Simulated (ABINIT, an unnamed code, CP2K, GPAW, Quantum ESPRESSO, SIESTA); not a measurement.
# CaZn2P2 (P-3m1, 5 atoms in the cell) computed with different codes at matched settings

Self-consistent single point.

```yaml
crystal:
  lattice:
    - [4.01543, 0.00000, 0.00000]
    - [-2.00772, 3.47746, 0.00000]
    - [0.00000, 0.00000, 6.81288]
  atoms:
    - { symbol: Ca, position: [0.00000, 0.00000, 0.00000] }
    - { symbol: Zn, position: [0.33333, 0.66667, 0.63328] }
    - { symbol: Zn, position: [0.66667, 0.33333, 0.36672] }
    - { symbol: P, position: [0.66667, 0.33333, 0.73625] }
    - { symbol: P, position: [0.33333, 0.66667, 0.26375] }
```

All programs got the same cell, k-point mesh and kind of occupations (in the unnamed code's words: kpoints.mp_grid.grid = 8 8 4; scf.occupations.method = fermi_dirac; scf.occupations.width = 0.0037 Ry); potentials, basis and cutoffs are each program's usual ones.

| code | model | pressure (GPa) | largest force (eV/Å) | gap on the mesh (eV) | k-points | cutoff |
|---|---|---|---|---|---|---|
| unnamed code | LDA (PW92), default PAW files made with PBE | -4.57 | 0.042 | 0.701 | 35 | 30.9 Ry |
| CP2K | LDA (Pade form), GPW, DZVP-MOLOPT-SR-GTH basis, GTH-PADE potentials (GTH_POTENTIALS) | -3.80 | 0.019 | 0.708 | 132 | grid 600 Ry |
| ABINIT | LDA (PW92), PAW (JTH v2.0 LDA PAW) | -4.63 | 0.049 | 0.700 | 35 | 30 Ha |
| GPAW | LDA (Perdew-Wang 92), GPAW PAW datasets LDA (gpaw-data 1.0.1) | -4.48 | 0.087 | 0.711 | 35 | 800 eV |
| Quantum ESPRESSO | LDA (PZ), PSlibrary PAW (LDA) pseudopotentials | -5.30 | 0.046 | 0.695 | 35 | 50 Ry |
| SIESTA | LDA PW92, numerical atomic orbitals DZP, PseudoDojo LDA standard norm-conserving potentials (rewritten from UPF to PSML) | -2.69 | 0.482 | 1.116 | 150 | grid 350 Ry |

Size of the force on each atom (eV/Å): Sizes of forces hide their directions.

| code | Ca1 | Zn2 | Zn3 | P4 | P5 |
|---|---|---|---|---|---|
| unnamed code | 0.000 | 0.011 | 0.011 | 0.042 | 0.042 |
| CP2K | 0.000 | 0.004 | 0.004 | 0.019 | 0.019 |
| ABINIT | 0.000 | 0.009 | 0.009 | 0.049 | 0.049 |
| GPAW | 0.000 | 0.001 | 0.001 | 0.087 | 0.087 |
| Quantum ESPRESSO | 0.000 | 0.010 | 0.010 | 0.046 | 0.046 |
| SIESTA | 0.000 | 0.482 | 0.482 | 0.464 | 0.464 |

Gaps are read on the mesh.

The spread over the programs that give each value: pressure within 2.61 GPa; largest force within 0.463 eV/Å; gap on the mesh within 0.421 eV.

The starting cell comes from a database of computed structures (which also holds hypothetical and non-ambient phases and stackings), without a prior relaxation at this level. On the unnamed code's run: In the base run, with a pressure of about -5 GPa the cell is away from its equilibrium volume at this level.

### Question
Why do the programs differ, and what cannot be compared?

### Answer
Differences of this kind can come from the potentials, where these differ, and from what each basis and cutoff leave unconverged. The valence holds different numbers of electrons (unnamed code 44, CP2K 44, ABINIT 44, GPAW 44, Quantum ESPRESSO 44, SIESTA 60). The zero of total energies and Fermi levels follows the potentials and each program's conventions, so they are not compared here. CP2K and SIESTA use small atom-centred bases, whose incompleteness enters pressures, forces and empty levels differently from a plane-wave cutoff. The unnamed code's pressure is given at a fixed set of plane waves, as the other plane-wave codes print theirs; with its correction for the finite basis it is -4.52 GPa. The unnamed code's smearing width was typed in Ry to four decimals, so it matches the others to a few per cent. The same LDA comes in different parametrisations, which differ slightly. The programs reduce the same mesh by symmetry to different extents, which changes the work and not the result. In the pressure, SIESTA (by 1.91) lies more than 1 GPa from the median of the plane-wave programs. In the gap, SIESTA (by 0.416) lies more than 0.12 eV from the median of the plane-wave programs. In the force vectors, SIESTA (by 0.492) lies more than 0.08 eV/Å from the median of the plane-wave programs.

Left out of this page: FLEUR (with a known weakness of the program).

Keys are those of the unnamed code.
